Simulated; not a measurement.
# monolayer 1H MoS2: the defect Si_S

All values below come from PBE, PAW (plane waves to 420 eV). A supercell of 48 sites (4×4×1 repeats of a cell of 3 atoms) was used; the energies come from a 3×3×1 Γ-centred sampling of its zone. Site at the start: the S site. A cell of this size leaves errors of a few tenths of an eV.  Spin–orbit coupling is left out. Each state is the lowest found from its start.

Formation energies E_f are those of the neutral cell. Chemical conditions: Mo-rich (Δμ(S) = -1.35 eV, Δμ(Si) = -1.28 eV, bounded by Mo3Si (Pm-3n); only phases computed here count, gases as isolated molecules at 0 K); S-rich (Δμ(S) = 0.00 eV, Δμ(Si) = -2.07 eV, bounded by SiS2 (Ibam); only phases computed here count, gases as isolated molecules at 0 K). Reference phases: S: S8 molecule in a box, Si: silicon.

```json
[
 {"charge": "0", "moment (μB)": "not spin-polarised", "point group": "C3v", "largest move off a lattice site (Å)": "0.26", "E_f, Mo-rich (eV)": "3.35", "E_f, S-rich (eV)": "5.48", "above the lowest spin state (eV)": "0.00"},
 {"charge": "0", "moment (μB)": "0.0", "point group": "C3v", "largest move off a lattice site (Å)": "0.26", "E_f, Mo-rich (eV)": "3.35", "E_f, S-rich (eV)": "5.48", "above the lowest spin state (eV)": "0.00"}
]
```

Point groups are those of the whole cell at tolerances of 0.03 and 0.1 Å ("near" where only the looser one holds); none is given for unsettled states.

Starting moments that weren't kept: charge 0 began with 2 μB and ended with 0.0.

All states together cost roughly 5 core-hours.
